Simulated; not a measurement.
Structure of amorphous Si16La2O35 on rock-salt TiN (001) (periodic cell): Atoms 1 to 72 are the crystal's; the lateral cell is the crystal's, and c was relaxed. No test for moments was run.

```
CELL_PARAMETERS angstrom
      9.00904     0.00000     0.00000
      0.00000     9.00904     0.00000
      0.00000     0.00000    19.06542
ATOMIC_POSITIONS crystal
  N  0.17839 0.16631 0.02415
  N  0.17878 0.50348 0.02046
  N  0.13845 0.83179 0.97110
  N  0.50957 0.16815 0.02682
  N  0.50640 0.49737 0.02062
  N  0.50547 0.83154 0.02263
  N  0.85521 0.16406 0.01892
  N  0.84461 0.50132 0.02080
  N  0.83671 0.83019 0.02312
  N  0.01016 0.99657 0.13180
  N  0.01183 0.33279 0.13321
  N  0.01009 0.66641 0.13118
  N  0.34304 0.99732 0.13077
  N  0.34300 0.33293 0.13311
  N  0.34279 0.66532 0.13092
  N  0.67698 0.99718 0.13138
  N  0.67698 0.33081 0.12849
  N  0.67567 0.66534 0.12986
  N  0.17806 0.16471 0.24657
  N  0.17749 0.49802 0.24822
  N  0.17671 0.83004 0.24566
  N  0.51040 0.16538 0.24595
  N  0.50999 0.49736 0.24578
  N  0.51061 0.83029 0.24591
  N  0.84364 0.16432 0.24429
  N  0.84355 0.49739 0.24630
  N  0.84336 0.82971 0.24498
  N  0.00850 0.99502 0.35487
  N  0.00993 0.32712 0.36647
  N  0.00819 0.66412 0.35515
  N  0.34600 0.99689 0.35370
  N  0.34509 0.33043 0.35627
  N  0.34408 0.66423 0.35536
  N  0.67960 0.99887 0.35388
  N  0.67618 0.32860 0.35586
  N  0.68004 0.66567 0.35485
  Ti 0.01561 0.99626 0.02645
  Ti 0.02466 0.34372 0.02761
  Ti 0.00371 0.66674 0.02554
  Ti 0.35125 0.01156 0.01452
  Ti 0.34115 0.33204 0.03035
  Ti 0.34845 0.65784 0.02589
  Ti 0.66942 0.98884 0.02910
  Ti 0.66472 0.33434 0.01764
  Ti 0.67434 0.66695 0.00900
  Ti 0.17662 0.16058 0.13624
  Ti 0.17481 0.50238 0.13567
  Ti 0.17858 0.83391 0.14104
  Ti 0.50963 0.16285 0.13577
  Ti 0.51541 0.50025 0.13557
  Ti 0.50769 0.83040 0.13379
  Ti 0.84523 0.16756 0.13458
  Ti 0.84040 0.49841 0.13355
  Ti 0.84109 0.82763 0.13399
  Ti 0.01267 0.99890 0.24205
  Ti 0.01229 0.33206 0.24661
  Ti 0.01102 0.66012 0.24263
  Ti 0.34376 0.99726 0.24388
  Ti 0.34180 0.33360 0.24406
  Ti 0.34499 0.66346 0.24352
  Ti 0.67479 0.99665 0.24011
  Ti 0.67770 0.33381 0.24258
  Ti 0.67502 0.66157 0.24438
  Ti 0.18295 0.16015 0.35467
  Ti 0.17754 0.49824 0.35684
  Ti 0.17553 0.82868 0.35116
  Ti 0.51151 0.16520 0.34855
  Ti 0.51171 0.49765 0.35285
  Ti 0.51136 0.83697 0.35614
  Ti 0.84131 0.15944 0.34734
  Ti 0.84159 0.49648 0.35435
  Ti 0.84356 0.82950 0.34724
  Si 0.19193 0.66811 0.52275
  Si 0.24035 0.02757 0.62433
  Si 0.57344 0.68834 0.83221
  Si 0.03294 0.37239 0.82599
  Si 0.67556 0.49984 0.52204
  Si 0.44755 0.19363 0.71497
  Si 0.12993 0.72017 0.67623
  Si 0.88791 0.67045 0.78845
  Si 0.97858 0.17800 0.69175
  Si 0.70377 0.24778 0.62770
  Si 0.15032 0.98900 0.51142
  Si 0.32148 0.48898 0.76685
  Si 0.06901 0.88208 0.89027
  Si 0.36593 0.97513 0.84029
  Si 0.50423 0.70183 0.50652
  Si 0.86378 0.18121 0.92706
  La 0.01941 0.30843 0.50397
  La 0.80822 0.89277 0.60394
  O  0.71316 0.70578 0.77580
  O  0.16532 0.51918 0.47865
  O  0.91073 0.49412 0.80192
  O  0.87954 0.29884 0.64346
  O  0.70285 0.24567 0.91126
  O  0.69464 0.10293 0.57933
  O  0.13013 0.17130 0.64276
  O  0.35841 0.68585 0.55669
  O  0.97393 0.00962 0.52915
  O  0.64201 0.66603 0.90914
  O  0.16770 0.82058 0.47403
  O  0.19752 0.13429 0.46575
  O  0.35785 0.35045 0.71538
  O  0.08378 0.67672 0.59353
  O  0.47154 0.83479 0.82122
  O  0.40929 0.10690 0.78578
  O  0.51570 0.84762 0.46217
  O  0.46880 0.54924 0.80555
  O  0.40367 0.08969 0.64670
  O  0.96517 0.71539 0.71230
  O  0.02249 0.23885 0.76911
  O  0.65833 0.67378 0.55649
  O  0.63339 0.38852 0.58470
  O  0.52794 0.53033 0.47049
  O  0.19927 0.88592 0.67522
  O  0.94888 0.02312 0.90554
  O  0.24415 0.61006 0.71414
  O  0.89248 0.02356 0.69511
  O  0.82547 0.47238 0.47982
  O  0.96428 0.75513 0.85365
  O  0.62262 0.23224 0.70395
  O  0.38519 0.03408 0.91811
  O  0.19010 0.92797 0.82988
  O  0.99615 0.30717 0.90491
  O  0.20006 0.44256 0.82731
```

Calculation: PBE, scalar-relativistic without spin-orbit coupling (plane waves to 420 eV, PAW).

The film was packed at random, melted and quenched on the CHGNet potential while the crystal's atoms were held, annealed with the faces free, and all was then relaxed with DFT. O and N atoms were pushed apart under 1.9 Å during the dynamics, to hinder bonds among them. The hot cell started wider than the set density and was brought back towards it in steps. It is the lowest in DFT energy of 8 quenches. It is a model cell: composition and starting density were chosen by hand. No dispersion term was used.

Bonds are counted up to N-N 1.70 Å, N-Ti 2.48 Å, N-Si 2.18 Å, N-La 3.06 Å, N-O 1.64 Å, Ti-Ti 3.12 Å, Ti-Si 2.78 Å, Ti-La 3.54 Å, Ti-O 2.49 Å, Si-Si 2.60 Å, Si-La 3.20 Å, Si-O 1.92 Å, La-La 3.96 Å, La-O 3.00 Å, O-O 1.58 Å. Two cations that share two anions don't count as bonded, nor two that share one unless they lie closer than Ti-Ti 3.04 Å, Ti-Si 2.71 Å, Ti-La 3.45 Å, Si-Si 2.38 Å, Si-La 3.11 Å, La-La 3.85 Å.

Q: Which bonds join crystal and film, and how many per nm² of interface (two interfaces a cell)?

A: Ti-O: 11 (6.8 per nm²), N-Si: 2 (1.2 per nm²), N-La: 1 (0.6 per nm²).

Q: Give the coordination and bond lengths of the film's atoms.

A: 
The mean coordination of Si by anions is 3.88 (2 with 3, 14 with 4); 2 close contacts or bonds to cations besides and the mean coordination of La by anions comes out as 5.50 (1 with 5, 1 with 6). The mean coordination of O is 2.31 (24 with 2, 11 with 3) and the mean Si-O bond is 1.639 Å (spread 0.032 Å, 60 counted). The mean La-O bond comes out as 2.504 Å (spread 0.274 Å, 10 counted). The mean Si-Si bond is 2.327 Å (spread 0.000 Å, 1 counted) and the bond angle at Si is mean 109.3°, spread 6.4°. The bond angle at La is mean 103.7°, spread 29.1° and the bond angle at O comes out as mean 125.2°, spread 21.4°.

Q: How many Si atoms have 0, 1, 2, 3 and 4 or more oxygen neighbours?

A: 3: 4, 4: 12.
